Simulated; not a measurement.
The starting structures come from a database of crystals and need not be the phases stable at ambient conditions.

By PBEsol, the system below comes out a metal.

Here is the system:

```yaml
crystal:
  lattice:
    - [2.99075, 0.00000, 0.00000]
    - [0.00000, 11.46140, 0.00000]
    - [1.49538, 0.00000, 2.59007]
  atoms:
    - { symbol: Nb, position: [0.66667, 0.12285, 0.66667] }
    - { symbol: Nb, position: [0.33333, 0.87715, 0.33333] }
    - { symbol: Nb, position: [0.33333, 0.62285, 0.33333] }
    - { symbol: Nb, position: [0.66667, 0.37715, 0.66667] }
    - { symbol: N, position: [0.00000, 0.00000, 0.00000] }
    - { symbol: N, position: [0.00000, 0.50000, 0.00000] }
    - { symbol: N, position: [0.66667, 0.75000, 0.66667] }
    - { symbol: N, position: [0.33333, 0.25000, 0.33333] }
```

Space group of this cell: P6_3/mmc. The cell is taken as given; by PBEsol its mean pressure is -14.0 GPa.

Computed with PBEsol (plane waves, PAW).

The current runs along the normal of the first two printed vectors; no spin-orbit coupling. Scaled by the factor s: both lengths across the current (ions clamped). The meshes follow the cell: 22×6×22 and 32×10 across at s = 0.98, 22×6×22 and 32×8 across at s = 1.00, 22×6×22 and 30×8 across at s = 1.02.

```csv
s,mean pressure (GPa),ballistic conductance per area (both spins) (× 10¹⁵ S/m²)
0.98,-1.7,?
1.00,-14.0,0.65
1.02,-23.8,0.57
```

Q: Take the slope of the ballistic conductance per area (both spins) against ln s from the two given rows, extrapolate to s = 0.98, and say what the run there gives.

A: Slope = (0.57 − 0.65) / ln 1.02 = -4.04 × 10¹⁵ S/m². The line gives 0.65 + (-4.04) × ln 0.98 = 0.73 × 10¹⁵ S/m². The run gives 0.76 × 10¹⁵ S/m², close to the line: the conductance keeps rising as the lengths across shrink. The small difference from the line is not resolved on these meshes across.
